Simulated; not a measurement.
For CsCl-type TlI (high-temperature phase), PBE-D4 (plane waves, PAW) gives:

| Property | Value |
|---|---|
| equilibrium lattice constant a | 4.254 Å |
| enthalpy of formation | -0.671 eV/atom |

In the relaxed PBE-D4 cell an interatomic distance lies near a switch of the dispersion term, which can move the cell.

### Question
What does r²SCAN+rVV10 (PAW) give for the same quantities?

### Answer

- lattice constant a: 4.184 Å (shrinks by 1.6 %)
- formation enthalpy: -0.715 eV/atom (moves by -0.044 eV/atom)

Changes are worked out from the printed values.

Unless a cell is named, each level is at its own relaxed cell (PBE-D4 38.48, r²SCAN+rVV10 36.63 Å³/atom).

Levels without +SOC leave out spin–orbit coupling, which shifts energies and cells of such heavy elements.

The program's density-functional and Hartree–Fock values are scalar-relativistic unless marked +SOC, with PAW data made under PBE.
